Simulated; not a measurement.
Amorphous zirconia (Zr20O40), 60 atoms at 5.67 g/cm³, one PBE-relaxed geometry, zone centre. Methods: PBE, scalar-relativistic without spin-orbit coupling; r2SCAN, scalar-relativistic without spin-orbit coupling; HSE06, scalar-relativistic without spin-orbit coupling. Plane waves to 420 eV (r2SCAN 500 eV); exact exchange is cut at the cell's faces. At PBE the levels at the filled edge of the gap are localised (band-tail or defect states). All rungs ran without spin polarisation.

A CHGNet melt-quench gave the starting glass, which DFT then relaxed. O atoms were pushed apart under 1.9 Å during the dynamics, to hinder bonds among them. The hot cell started wider than the set density and was brought back towards it in steps. It is the lowest in DFT energy of 2 quenches. It is a model cell: composition and starting density were chosen by hand, and all elements were melted together. No dispersion term was used. Its density started from a set value of 5.69 and ended at 5.67 g/cm³. Cooling (nominally 240 K/ps over its main leg) ran many orders faster than in experiment, which tends to leave more defects and strain. One small periodic cell is one sample of the glass; other quenches scatter about these values. Volume and shape were free in the relaxation. On a 2×2×2 Γ-centred mesh force components of up to 0.12 eV/Å stay, since the relaxation ran on the zone centre alone.

The relaxation ran on the zone centre alone. At PBE the level gap is 3.39 eV on a 2×2×2 Γ-centred mesh, and the spacing at the zone centre alone 3.55 eV.

### Question
What zone-centre spacing does r2SCAN give, roughly?

### Answer
4.01 eV (+0.45 eV against PBE).

### Question
What zone-centre spacing does HSE06 give, roughly?

### Answer
5.08 eV (+1.53 eV against PBE).

The highest filled and the lowest empty state spread over these numbers of atoms (participation numbers): PBE: 11.3 and 13.1; r2SCAN: 10.8 and 12.5; HSE06: 11.1 and 11.7.
